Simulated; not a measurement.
System: L1₂ (Cu3Au-type) Ni₃Al. Method: PBE (PAW).

Numerical settings: plane-wave cutoff 520 eV, 18×18×18 k mesh, Fermi–Dirac smearing of 0.024 eV width, spin-polarised with parallel moments, scalar-relativistic PAW data made under PBE.

Computed at the level's own relaxed cell.

Hill averages of the elastic tensor: K = 181.9 GPa, G = 88.3 GPa. Volume 11.343 Å³/atom, mean atomic mass 50.765 u.

Q: Work out the density, the sound velocities of a polycrystal and the elastic Debye temperature, and Pugh's ratio at this level.

A: ρ = 1.66054 × 50.765/11.343 = 7.432 g/cm³. v_l = √[(K + 4G/3)/ρ] = 6.350 km/s and v_t = √(G/ρ) = 3.447 km/s. The mean follows from 3/v_m³ = 1/v_l³ + 2/v_t³: v_m = 3.846 km/s. Θ_D = (ħ/k_B) v_m (6π²/V)^(1/3) = 76.38 K Å s/km × 3.846 × 1.7348 Å⁻¹ = 510 K, counting all atoms of the cell. K/G = 2.06, to be set beside Pugh's rough bound of 1.75 between brittle and ductile metals.

The program is a first-principles code.
